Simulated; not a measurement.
Start from GaP in the zinc blende structure (space group F-43m, No. 216; a = 5.4385 Å). Axes: x, y, z lie along the cube axes.

All numbers come from DFT with PBEsol, PAW potentials and a 420 eV plane-wave cutoff, without spin-orbit coupling.

Modification: every lattice vector is stretched by 1.55 %, atoms relaxed at fixed cell.

Q: Predict the stress tensor and what it implies for the stiffness.

A: Stress of the strained cell less that of the base (GPa, compression positive):
```
  -3.53    0.00    0.00
   0.00   -3.53    0.00
   0.00    0.00   -3.53
```

Then B = −ΔP/(ΔV/V₀) with ΔV/V₀ = 0.0472 gives secant stiffness values (nonlinear terms included at this strain): B ≈ 75 GPa.

As a check, the harmonic strain energy −½ V₀ Δσ:ε is 10 meV/atom; the computed energy rise is 11 meV/atom.

No phonon test of stability was made.
